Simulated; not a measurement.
The parent structure is HfO2 (space group P4_2/nmc, No. 137; a = 3.5675 Å, c = 5.1667 Å).

It is then changed as follows: cell and atoms relaxed at a pressure of 50 GPa. This brings it almost to cubic fluorite (a = 3.4037 Å, c = 4.8137 Å, so c ≈ √2 a), and the band edges at Γ and M of the tetragonal cell become nearly degenerate.

Levels (PAW, earlier PAW set): PBEsol (420 eV, no SOC); PBEsol+SOC (600 eV, spin-orbit coupling included).

The geometry is relaxed with PBEsol.

| Quantity | Value |
|---|---|
| PBEsol lowest conduction level above the VBM at special points | Γ 4.00 eV; M 4.00 eV; X 4.58 eV; Z 4.97 eV |
| PBEsol electron mass | 0.96 mₑ along c, 0.65 mₑ across (at Γ) |
| PBEsol width of the top valence band | 2.02 eV |
| PBEsol gap character | direct at Γ |

Q: How does going to PBEsol+SOC change the lowest conduction level above the VBM at special points, electron mass, width of the top valence band and gap character?

A: The lowest conduction level above the VBM at special points changes from Γ 4.00 eV; M 4.00 eV; X 4.58 eV; Z 4.97 eV to Γ 4.00 eV; M 4.01 eV; X 4.58 eV; Z 4.97 eV; the electron mass becomes 0.97 mₑ along c, 0.65 mₑ across (at Γ) (PBEsol: 0.96 mₑ along c, 0.65 mₑ across (at Γ)); the width of the top valence band decreases by 0.16 eV (2.02 eV → 1.86 eV); the gap stays direct at Γ only to within about 1 meV, as the highest valence level now lies at M, that little above the one at Γ.

Single points use the geometry relaxed with PBEsol. Their cutoffs differ, which shifts pressures a little. Differences between runs with and without spin-orbit coupling are approximate. Spin-orbit coupling, missing from the scalar runs, can matter with Hf. Load acts through the strain it causes; cell and atoms are relaxed under it. Effective masses come from finite differences of ±0.01 Å⁻¹. Whether these cells are dynamically stable was not tested. No other phases were tried under pressure. This is not the structure that HfO2 has at room temperature and ambient pressure.
